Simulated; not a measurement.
## Spinel ZnAl2O4

These are PBE0 (plane waves, PAW) values and carry that method's errors.

Run with plane-wave cutoff 460 eV, 6×6×6 k mesh, Fermi–Dirac smearing 0.01 eV, scalar-relativistic PAW data made under PBE.

Cell (relaxed at this level):

```xyz
14
Lattice="0.0000 4.0401 4.0401 4.0401 0.0000 4.0401 4.0401 4.0401 0.0000" Properties=species:S:1:pos:R:3 pbc="T T T"
Al     3.0300     1.0100     3.0300
Al     1.0100     1.0100     1.0100
Al     1.0100     3.0300     3.0300
Al     3.0300     3.0300     1.0100
Zn     4.0401     4.0401     4.0401
Zn     6.0601     6.0601     6.0601
O      4.9347     7.1855     4.9347
O      2.9147     2.9147     2.9147
O      7.1855     4.9347     4.9347
O      5.1654     5.1654     2.9147
O      4.9347     4.9347     7.1855
O      2.9147     5.1654     5.1654
O      7.1855     7.1855     7.1855
O      5.1654     2.9147     5.1654
```

```json
{
  "band_gap": "6.71 eV (direct)"
}
```

Computed values are for the static lattice.

The program is a quantum-chemistry and plane-wave code.
